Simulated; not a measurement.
A computed series for BN: response to strain

The reference is BN in the wurtzite structure (space group P6_3mc, No. 186; a = 2.555 Å, c = 4.225 Å). Axes: x lies along a and z along c of the hexagonal cell.

Strains are applied to the cell and any free atomic positions relax.

Method: PBE/PAW, no SOC.

Candidates:
(a) uniaxial strain ε_xx = −1.80 %
(b) uniaxial strain ε_xx = −3.00 %
(c) uniaxial strain ε_xx = −2.40 %
(d) uniaxial strain ε_xx = −1.20 %
(e) uniaxial strain ε_xx = −0.60 %

Notes on the quantities. energy relative to the base: free energy F.

Order them by energy relative to the base, highest first.

(b) uniaxial strain ε_xx = −3.00 % (+17 meV/atom), (c) uniaxial strain ε_xx = −2.40 % (+10 meV/atom), (a) uniaxial strain ε_xx = −1.80 % (+5.8 meV/atom), (d) uniaxial strain ε_xx = −1.20 % (+2.5 meV/atom), (e) uniaxial strain ε_xx = −0.60 % (+0.6 meV/atom)

No phonon test of stability was made.
